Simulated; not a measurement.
The (012) surface of black phosphorus in its 1x1 cell, outermost plane spacing 0.43 Å in the ideal cut

All values below come from PBE with D3(BJ) dispersion (plane waves to 420 eV, PAW).

Set-up: 42 atoms, 10.2 Å thick at the start (thin: gaps and levels are the slab's own); mesh 11x2x1; 0.1 eV smearing; dipole correction on; all atoms relaxed; symmetry of the start imposed; no spin, no spin-orbit, no U.

The surface energy (mean of both faces) is 0.72 J/m² and the surface energy before relaxation is 1.53 J/m². The work function of the top face is 4.94 eV and the energy released by relaxation is 7.19 eV for the whole slab. Atoms moved by up to 1.9 Å, and those in the middle of the slab shifted strongly too, so the relaxed values belong to this thin slab and not to the face of a thick crystal. The cost comes out as very roughly 2.4 core-hours.
